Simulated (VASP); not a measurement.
**AgCl: transverse stress against strain**

AgCl (rock salt, Fm-3m, 20.115 Å³/atom and stress up to 0.18 GPa in the relaxed cell, cube axes along x, y and z) under an equal strain ε along x and y, with z held. PBEsol in VASP (plane waves, PAW), 480 eV, 10×10×10 Γ-centred mesh, Gaussian smearing 0.05 eV; ions are relaxed, or left where forces stay under 0.02 eV/Å, within the symmetry of each cell. Against the start cell, which lies near the measured one, the relaxed cell differs by -5.9 % in volume; the values below rest on it. Stress is positive for a compressed cell.

Here s stands for strain and y for stress zz.

| strain (%) | stress zz (GPa) |
|---|---|
| -3.00 | ? |
| -1.50 | 1.65 |
| -1.00 | 1.15 |
| -0.50 | 0.66 |
| 0.00 | 0.18 |
| 0.50 | -0.28 |
| 1.00 | -0.74 |
| 1.50 | -1.17 |

Problem. Using a straight line, estimate the missing y at s = -3.00 from the other rows, showing the fit.

Solution. Means: s 0, y 0.207. About the means, the sum of products is -6.5900 and the sum of squares of s is 7.0000; the slope is their ratio. Least squares gives y = 0.207 - 0.9414·s. Residuals (row less fit): 0.031, 0.002, -0.018, -0.027, -0.016, -0.006, 0.035; standard error 0.027 (degrees of freedom: 5). The slope gives the elastic constant 2C12 = 94 ± 1 GPa (± standard error of the fit, which holds the terms cut off). At the withheld row, y = 0.207 - 0.9414 × (-3.0) = 3.031 GPa. The calculation gives 3.26 GPa, 0.229 GPa above the prediction (5.2 % of the range of y in the table). The row lies outside the fitted rows, so this is an extrapolation. From the scatter of the fitted rows alone, a prediction at this place has a standard error of 0.041 GPa, so the miss is 5.6 times that.

A polynomial of degree 2 through the 12 other runs of the series gives 3.26 there, so most of the miss is curvature that the fit leaves out. Rows are the converged runs of the series near zero and its far end, less any whose ions stayed unrelaxed beside relaxed ones; series whose fitted rows scatter by over a few per cent of the range, as at a crossing or softening among them, aren't shown in this form. Most that stay on the fit to the last digits aren't either.
